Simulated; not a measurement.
## Ce: response to strain

Base system: Ce in the fcc (Cu type) structure (space group Fm-3m, No. 225; a = 4.7508 Å; relaxed with 0.1 eV smearing). Axes: x, y, z lie along the cube axes.

Strains are applied to the cell and any free atomic positions relax; under biaxial strain the out-of-plane vector relaxes too.

Calculations: Kohn–Sham DFT with the PBE functional, run with PAW and 420 eV plane waves, without spin-orbit coupling, earlier PAW set.

Candidates:
(a) biaxial strain −0.62 %, plane normal [001], relaxed out of plane
(b) isotropic strain −1.95 %
(c) isotropic strain −0.61 %

Notes on the quantities. energy relative to the base: free energy F.

**Question.** Order them by energy relative to the base, highest first.

**Answer.** (b) isotropic strain −1.95 % (+11 meV/atom), (c) isotropic strain −0.61 % (+1.0 meV/atom), (a) biaxial strain −0.62 %, plane normal [001], relaxed out of plane (+0.4 meV/atom)

Open 4f shells without U are poorly described, and the f state was not checked. Stability against distortions was not tested. Seeded moments were not kept for the base. All final runs are without spin polarisation.
